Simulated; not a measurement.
## Amorphous carbon, 512 atoms, cooled at 50 K/ps under 0 GPa

Prepared with Erhart-Albe potential (SiC_Erhart-Albe.tersoff) run with LAMMPS: heated to 4700 K at 1.8 g/cm3, cooled to 500 K at 50 K/ps under 0 GPa, released and minimised. Geometry as solved with PBE, support functions at accuracy medium on the grid of 420 eV in the unnamed code.

The relaxation was stopped after a set number of steps, with force components up to 3.607 eV/Å left.

```xyz
512
Lattice="16.97 0.00 0.00 0.00 16.97 0.00 0.00 0.00 16.97" Properties=species:S:1:pos:R:3 pbc="T T T"
C      1.90    13.44    15.65
C     16.02     1.58     2.10
C     16.47     2.80     2.73
C     17.66     6.71     4.14
C      4.03    15.65     4.54
C      2.33     1.14     4.50
C     15.78     1.24    13.50
C      5.81    16.13     6.26
C      1.91    16.54     4.70
C      1.00     2.10     6.45
C      2.22     1.97     5.68
C      3.84     5.21     8.79
C     14.76     2.19     5.76
C     14.63     1.52     7.04
C      0.74     1.32     7.54
C     15.99     4.51     8.52
C      0.27     2.29     9.88
C      1.76     2.11     9.84
C      2.17     0.68     9.85
C      1.27     0.67    13.33
C      3.12    17.05     8.89
C      4.52    16.87    11.86
C     15.07     2.73    11.05
C     17.03     5.42     4.61
C      1.30    15.67    11.28
C     17.56    14.72    10.34
C      1.72     3.07     1.71
C      0.42     3.71     1.96
C      4.64     5.31     0.65
C      2.89     2.90     2.64
C     16.31    15.30    14.90
C      1.55     2.25     0.53
C     17.24     7.67    15.33
C     17.49     9.12     3.73
C      4.10     8.24    15.15
C      1.89     9.35     4.02
C      1.50     6.51     2.79
C      2.81     7.09     2.97
C     16.72     7.93     3.75
C     16.73    10.18     3.16
C      0.52     4.69     5.75
C      2.42     4.61     8.79
C      2.87     8.15     4.14
C      2.58     3.65    11.75
C      0.73     6.37    10.75
C      3.63     0.52    12.86
C      1.49     5.27     6.54
C     17.22     8.13     9.03
C     17.28     2.61    12.32
C      1.51     3.39    12.55
C     16.94     5.51     8.60
C      2.52     7.69     9.76
C     15.11     2.55    13.49
C     16.89     4.92     1.52
C     14.11    10.43     9.43
C      0.70     5.09    14.20
C     12.97     3.02    12.34
C     14.91     3.38    14.65
C      3.73     7.58    13.82
C      2.74     8.23    12.99
C      3.98     5.13     1.85
C      4.58     9.50    14.98
C      2.13     6.99     4.98
C      1.30     6.61    17.29
C     17.29    11.51    16.01
C      1.81    16.63     0.65
C      2.58    10.05     0.01
C      1.14     0.83     0.82
C      0.92    12.84     0.91
C      3.29     5.75    11.03
C     12.34    11.17     0.48
C      3.90    12.30     4.98
C     17.36    11.40     2.87
C      1.28    13.56     9.96
C      1.03    14.19     1.35
C      4.03    11.63     7.58
C      1.67     8.53     8.99
C      2.24    10.01     8.76
C      2.76    13.62     9.71
C      3.20    12.82     7.23
C     16.26     9.17     9.00
C     16.72     6.71     9.54
C      1.21    10.87     9.15
C      6.07    13.62     9.00
C      2.18     6.46    10.41
C      3.75    10.10    12.41
C     15.17     6.74    10.01
C      1.41    10.90    12.07
C      2.49     7.53    17.00
C      1.42     8.70    13.39
C      2.85    11.16    11.98
C      5.75    13.25     0.27
C      3.35     8.83    11.81
C      2.33    10.73     4.13
C      0.67     6.29    13.35
C      2.86    11.33    16.61
C     15.61    12.75    14.54
C      0.92    14.38     2.82
C      3.02    15.81    15.89
C      3.57    16.36     3.53
C      1.30    15.25     0.45
C      5.80    16.40     2.15
C      1.59    13.42     3.79
C     16.84    10.44     9.09
C     15.74    15.94     2.89
C      3.28    15.15     7.50
C      2.97    13.06     5.83
C      2.23    13.99     4.99
C      3.04    13.86     8.19
C      2.68    15.40     5.11
C     14.96    16.60     3.93
C     15.88    15.67     7.79
C     14.54    15.28     7.13
C     16.54    16.18     5.60
C      0.50    16.13     4.54
C      1.15    16.82     7.53
C      6.86    12.62     9.61
C      3.17    12.65    11.96
C      2.46    16.35     7.83
C      1.87    16.93    11.06
C     17.43    11.81    11.44
C      1.21    15.31    12.69
C      3.63    13.52    10.87
C      5.17    15.36    14.89
C      4.24    11.62    16.17
C      4.78    13.01    16.15
C     15.27    17.13    16.24
C      1.74    14.92    15.98
C      3.01     1.55     3.30
C      4.23     3.53     5.62
C      5.21     3.71     3.40
C      6.07     3.23    17.41
C      7.10     0.96    17.29
C      7.67    15.42     0.41
C      6.11    16.50     3.62
C      9.05     4.68     9.79
C      5.49    15.55     4.77
C      3.50     2.71     7.84
C      5.60     4.79    10.78
C      5.85     1.58     4.96
C      5.16     2.63     9.54
C      4.22     2.00    10.48
C      3.26     2.70     6.38
C      2.62     3.15     9.08
C      5.46    14.67     9.69
C      4.42    16.88     9.32
C      4.50     0.59    10.64
C      4.42     4.29    14.49
C      6.71     5.69    14.84
C      9.80     1.55    12.90
C      2.35     0.64    12.38
C      4.88     1.33    16.36
C      4.28    13.49    13.87
C      5.34     4.34    16.81
C      3.96    17.55    14.32
C      8.41     3.56     1.25
C      9.15     4.73     1.24
C      8.90     2.22     0.81
C      3.60     3.07    14.87
C      3.97     5.16     6.10
C      4.38     5.26     7.53
C      5.24     5.83     6.62
C      3.98     6.40     2.65
C      8.51     6.14     1.23
C      6.33     4.44     2.64
C      6.46     7.60     5.38
C      4.37     5.40    10.18
C      7.35     9.93     5.24
C      8.52     5.92     9.39
C      6.25     6.75     6.51
C      7.06     7.02     7.74
C     10.07     8.07     4.69
C      5.63     0.82     6.15
C      5.98     3.65    10.10
C      3.31     4.83    12.19
C      4.78     9.52     8.55
C      2.94     2.85    10.54
C      6.24     8.74    11.93
C      6.91     7.48    12.44
C      7.47     9.99    13.43
C      1.46     3.94    13.93
C     17.48     6.24    12.03
C      4.02     5.12    13.32
C      6.62    10.47    16.11
C      4.16     1.69    15.12
C     17.26     5.19    15.54
C      4.61     6.50    13.24
C      7.84     7.64    13.75
C      7.19     7.10    15.08
C      6.36     7.09     0.37
C      5.48     4.75    15.32
C      4.93     6.73    17.14
C      5.27     6.65     3.26
C      5.40     7.60     4.29
C     10.89    13.29    17.21
C      9.80    13.11     1.17
C      6.05    10.52     5.10
C      9.65     9.48     4.33
C      4.35     8.60     4.41
C      4.72     9.95     4.68
C      5.73     8.91    10.74
C      4.71     8.94     9.87
C      3.66    10.97     4.61
C      5.95    11.86     5.66
C      8.70     7.26    10.28
C      8.05     8.41     9.45
C      3.67    10.44     8.26
C      6.52    10.93     7.94
C      3.50     8.48    10.50
C      4.82     9.97    13.50
C      7.50    11.53     8.78
C     12.21     9.18    10.43
C      6.09     9.70    13.05
C      7.90    11.39    13.32
C      7.84    14.12    16.57
C      8.79    14.16    15.55
C      3.91     7.41    16.43
C      5.16    10.49    15.92
C     10.64     9.62    14.34
C      8.62    13.25    14.48
C      7.53     9.35    16.46
C      9.73    11.70     1.45
C      7.25    11.80    15.88
C      7.85    12.10    14.64
C      3.09    16.66    16.94
C      7.86    16.75    16.48
C      4.72    17.18     1.68
C      6.14     1.90    16.86
C      7.54    16.42    14.95
C      5.61    14.30     1.07
C      3.71    17.45     2.71
C      3.94     3.85     2.66
C      6.35    15.39     1.22
C      4.87     2.36     8.13
C      5.72     1.52     7.44
C      7.78     1.29     2.90
C      6.13     9.53     8.12
C      4.88    15.30     7.37
C      5.94    13.65     7.54
C      5.39    15.90     8.73
C      5.57    11.95     7.22
C      6.98    12.44    10.97
C      4.86    14.52    10.96
C      7.07    15.81     6.91
C     10.77     8.83    10.76
C      8.54    13.58     7.39
C      5.18    15.56    12.01
C      3.11    13.06    13.37
C      7.07    12.93    16.73
C      6.42    15.84    14.28
C     12.63    16.24    14.16
C     10.19     2.63    15.61
C      9.34    13.27    13.25
C      8.77    16.28    14.24
C      4.08    16.16    14.91
C      4.29     0.46    17.25
C      9.43    17.11    16.54
C      9.58     1.73    16.66
C     11.46     3.35    15.84
C     14.32     0.87     3.70
C      8.93    13.76     3.39
C     14.07     0.96    16.62
C     13.02    16.87    16.72
C      6.56     0.84     3.83
C      7.92     1.32     1.52
C     12.61     2.52     4.04
C     10.06     2.02     4.43
C     12.57     5.45     3.34
C     13.76     1.80     4.65
C     12.20     1.13     6.75
C     11.33     2.92     4.58
C      9.99     0.90     5.50
C      6.87    16.45     8.37
C      7.58     2.20    11.36
C      8.24     1.56     7.57
C     10.71     3.37     6.86
C      8.09     0.88    11.29
C     11.54     0.83    10.77
C      7.18     2.86    10.11
C      7.21     4.27    12.81
C      8.90     2.52    13.37
C      9.34     3.23    14.54
C      7.86     3.01    12.49
C      9.42     0.75    11.77
C     11.39    14.51    12.64
C     12.84     0.24    10.80
C     11.67     4.05    17.10
C     10.40     4.80    17.50
C      6.96     3.67     1.53
C      7.09     6.46     1.44
C     11.05     6.03    14.31
C      9.54     8.43     0.85
C     12.40     8.57    15.59
C     13.13     8.31    16.73
C      6.35     5.81     2.58
C     12.85     8.20     2.34
C      5.19     2.99     4.70
C      9.57     7.39     5.81
C     13.42     5.43    15.31
C     14.03     7.59     3.06
C      9.80     6.00     6.09
C     11.43     6.01     4.14
C      8.07     6.01     8.05
C      8.64     8.30     6.52
C      5.87     6.40    12.69
C     11.16     3.68    10.75
C      6.25     5.07    12.07
C     10.87     6.18    10.75
C      8.31     3.40     9.31
C     13.18     5.19    10.93
C      8.21     7.05    11.75
C      8.88     6.83    12.96
C     10.32     4.78    10.45
C      7.68     4.91    14.06
C      9.00     4.60    14.66
C     10.09     5.52    15.26
C     10.19     5.95    16.70
C     12.37     3.25    14.70
C      8.41     9.03    13.56
C      9.37     6.96    17.48
C      7.05     7.86    16.25
C     10.33     8.81     2.01
C      8.85     9.52    17.09
C     11.15    10.53    16.69
C     11.50     8.05     2.67
C      9.93     9.91     3.03
C      8.67    10.53     5.09
C     10.09    13.13     9.34
C      7.44     8.56     5.63
C      9.06    11.94     5.19
C      9.73    12.47     3.90
C      9.17    14.11     2.06
C     10.74    12.90     6.74
C     11.18    13.22     4.23
C      6.96     8.22     8.54
C      9.67    11.77     9.97
C     10.22     7.47    10.57
C      9.01     9.14     7.52
C     11.57    13.33     5.59
C     13.39    13.69     8.51
C     10.26     6.90    13.48
C      8.83     9.53     8.79
C     13.23     8.16    10.80
C      8.94    15.21     9.44
C      9.86     9.33    13.10
C      9.88    10.69    17.28
C      6.46    15.63    12.84
C      9.08    12.01    12.49
C     10.79     8.24    13.32
C     14.21    13.90    12.32
C      9.81    11.22    11.37
C     10.07     9.90    11.63
C     11.07    14.21    16.16
C     10.04    14.94    15.59
C     14.20    13.26    14.64
C     13.72    16.72    13.22
C      5.20    12.90     4.95
C     11.28    16.05     1.52
C      7.27    13.90     5.33
C      8.34    14.56     4.51
C      8.93    15.40     1.30
C      9.94    16.27     0.88
C      8.66    15.87     4.94
C      9.57    16.91     4.34
C      8.81     0.71     6.52
C     11.31    17.39     5.94
C      9.10     1.29     3.65
C      6.98     1.01     8.09
C      8.75    10.99     9.19
C      5.90    14.06     4.80
C      8.22    16.45     6.17
C      7.78    16.06     9.53
C     10.13    15.58    10.18
C     11.18    14.33    10.10
C      7.24    14.17     6.82
C      7.65    16.52    10.86
C      9.32    12.74     6.49
C      8.89    15.60    13.02
C      7.70    15.71    12.17
C      9.94    14.50    12.85
C     12.38    14.55    15.54
C     14.15    13.41    17.06
C     10.03    16.37    15.08
C     12.38    14.68    13.85
C     14.54     1.40     2.40
C     15.66     3.46    15.87
C     16.41    14.06    14.31
C     17.07     3.88    16.16
C     16.71     0.78     1.22
C     14.02     2.24    17.31
C     14.64     3.44    16.90
C     12.77     4.52     0.95
C     11.70    16.30     5.12
C     16.00     3.39     3.92
C     16.00     4.87     3.88
C     16.93     3.37     6.28
C     13.58     2.13     1.74
C     15.38     1.35     8.20
C     11.61     2.32     7.49
C     10.78     5.29     5.26
C     13.50     0.62     6.81
C      1.30     5.03     7.96
C     16.62     3.42     7.75
C     16.53     2.58    11.03
C     15.18    13.90    10.36
C     14.35     3.04     9.79
C     10.37    16.94    10.92
C     11.99     2.31     8.85
C     11.98    14.43    11.40
C      0.82    15.44    14.82
C     13.37     2.10     9.37
C     14.35     2.76    12.29
C     16.28    12.27    12.14
C      1.23    16.27    13.69
C     11.26    17.01    14.24
C     11.10     1.33    13.65
C     13.58     4.04    14.87
C     15.33     8.28     3.15
C     14.18     5.93    16.40
C      2.33     8.86     0.17
C      1.27     3.01    16.22
C      2.13     3.23    15.04
C     14.37     7.40    16.61
C     15.38     5.13     1.61
C     12.52     4.25     2.39
C     15.05     5.42     2.88
C      0.96     6.03     1.55
C      1.53    11.88     3.62
C     12.70     2.87     2.64
C      2.60     5.95     5.79
C     13.80     6.15     3.24
C      9.03     5.25     7.09
C     11.09     3.93     5.62
C      9.48     3.90     7.36
C      8.63     2.91     8.06
C     14.88     9.18     9.37
C     11.30     2.29    10.15
C     14.48     5.47    10.25
C     12.22     6.22    11.21
C     14.88     4.37     9.41
C     12.49     3.91    11.31
C     12.69     7.74    14.42
C     12.25     8.09    13.13
C      0.41     6.47    16.16
C     17.12     1.47    13.21
C     12.15     2.46    13.55
C     12.47     6.28    14.62
C     12.73     7.41    11.88
C      0.74     7.59    14.02
C     15.53     8.12    16.45
C     11.34     9.59    15.51
C     16.03    12.25    15.90
C     15.47     9.72     2.67
C     13.09     8.95     1.06
C     14.32     4.84     0.52
C     12.48    13.42     1.90
C     11.04     7.35     3.88
C     15.59    11.73     1.28
C     13.39    10.36     1.13
C     14.72    10.66     1.80
C     16.91    12.00     1.70
C     13.68    14.12     7.16
C     11.97    12.46     0.86
C     10.86    16.14     4.01
C      9.05    13.99     8.67
C     13.61    13.87    13.56
C     14.40    13.15     9.41
C     14.84    11.75     9.35
C     14.43     7.98    10.03
C      0.85     9.98    13.07
C     12.77    10.28     9.82
C      1.93    13.32    14.21
C     11.05    13.20     8.10
C     16.76    10.59    13.90
C     16.11    11.76    13.49
C      1.59    12.28    16.60
C     16.86    10.28    15.39
C     16.61     8.82    15.91
C     15.32    13.28    11.69
C     13.59    13.70    15.82
C      9.72    11.32     2.77
C     12.80    16.02    15.62
C     15.42    16.44    15.10
C     14.93    17.07    13.80
C     13.76    15.48     1.44
C     17.06    15.51     3.32
C     12.57    16.28     1.05
C     15.83    16.75     0.60
C     11.27    15.34     2.88
C     13.56    14.06     1.33
C     15.14    16.00     1.53
C     15.83     2.89     5.31
C     11.74    14.02     3.05
C     15.19    16.29     5.26
C     16.71     2.06     8.43
C     14.97    17.28     9.27
C     12.69    14.22     6.03
C     12.82    15.52     5.57
C     13.99    16.21     6.27
C     15.71    16.07     9.21
C     17.59    12.20     9.92
C     16.92    16.08     7.01
C     12.02    13.89     8.86
C     13.77     0.78     9.90
C      7.54    12.17    12.09
C     16.23    11.62     9.40
C     13.46    14.90    11.43
C     13.40    16.27    11.81
C      4.81    13.88    15.06
C      0.86    14.20    13.73
C     15.24    12.49    17.04
C     16.11    14.92    10.06
```
